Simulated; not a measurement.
Start of a relaxation of fcc Ag (0 0 1) on zinc-blende CuI (0 0 1) (film strained to the substrate, started from cuts of the bulks and a machine-learned relaxation; slabs Cu6I5 and Ag12, which can lie off the formulas), prepared with a machine-learned potential:

```
CELL_PARAMETERS angstrom
      4.29921     0.00000     0.10382
      0.00000     4.29921     0.10382
      0.78742     2.93704    28.33818
ATOMIC_POSITIONS crystal
  Cu 0.99936 0.05765 0.13152
  Cu 0.54941 0.74214 0.02147
  Cu 0.93298 0.86210 0.34411
  Cu 0.46583 0.44824 0.23755
  Cu 0.74705 0.67049 0.56019
  Cu 0.37661 0.27555 0.45015
  I  0.02893 0.60668 0.07643
  I  0.94784 0.40673 0.29083
  I  0.48343 0.99743 0.18332
  I  0.85510 0.21844 0.50524
  I  0.41089 0.81738 0.39835
  Ag 0.18088 0.05774 0.68621
  Ag 0.68532 0.55896 0.68625
  Ag 0.70880 0.11719 0.61822
  Ag 0.22103 0.61613 0.61734
  Ag 0.12561 0.93208 0.82546
  Ag 0.62418 0.43163 0.82559
  Ag 0.65557 0.99692 0.75622
  Ag 0.15516 0.49716 0.75606
  Ag 0.07367 0.80955 0.96344
  Ag 0.57519 0.29685 0.96434
  Ag 0.59792 0.86703 0.89542
  Ag 0.09923 0.37136 0.89545
```

The numbers are results of PBE (plane waves to 420 eV, PAW), not measurements. Spin–orbit coupling is left out; the runs are not spin-polarised. Its k-point mesh 7×7×1, Fermi–Dirac width 0.05 eV.

Held fixed: cell quantities a, b, gamma; free forces relaxed under 0.04 eV/Å.

### Question
What does it relax into, and how much energy is released?

### Answer
The energy falls by 0.125 eV, and the end has space group P1.

```
CELL_PARAMETERS angstrom
      4.29766    -0.00155     0.15523
     -0.00158     4.29763     0.15608
      1.11619     3.27136    28.70136
ATOMIC_POSITIONS crystal
  Cu 0.99626 0.10053 0.13057
  Cu 0.55000 0.71526 0.01743
  Cu 0.88937 0.88516 0.34412
  Cu 0.44328 0.49250 0.23742
  Cu 0.77660 0.66735 0.56429
  Cu 0.33496 0.27798 0.45095
  I  0.02169 0.65472 0.07772
  I  0.91624 0.43902 0.29076
  I  0.46950 0.04647 0.18421
  I  0.80725 0.22588 0.50369
  I  0.36216 0.83175 0.39732
  Ag 0.21120 0.04496 0.68899
  Ag 0.71342 0.54661 0.68698
  Ag 0.74534 0.11251 0.62060
  Ag 0.24779 0.61376 0.61992
  Ag 0.14340 0.90902 0.82575
  Ag 0.64388 0.40974 0.82470
  Ag 0.67761 0.97769 0.75652
  Ag 0.17787 0.47771 0.75659
  Ag 0.07670 0.77368 0.96135
  Ag 0.57597 0.27175 0.96170
  Ag 0.60948 0.83950 0.89456
  Ag 0.11003 0.34187 0.89303
```
